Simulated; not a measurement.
Al_O in corundum (start: the O site; 120-site cell, 2×2×2 Γ-centred sampling), charge +4. These are PBE, PAW (plane waves to 420 eV) values and carry that method's errors.

- total energy of the defect cell = -66840.6458 eV
- total energy of the perfect cell = -66835.3083 eV
- μ(O) in O2 molecule in a box, atoms added −1 = -564.9684 eV
- μ(Al) in fcc Al, atoms added +1 = -537.5045 eV
- Δμ(O), O-rich = 0.000 eV
- Δμ(Al), O-rich = -7.445 eV
- valence-band maximum on the cell's zero = 7.358 eV
- image correction with alignment = 2.804 eV
- Fermi level above the maximum = 5.10 eV

**Question.** Work out the formation energy.

**Answer.** E_f = E(defect) − E(perfect) − Σ n μ + q (E_VBM + E_F) + E_corr = -5.338 − (20.019) + (49.831) + (2.804) = 27.28 eV.
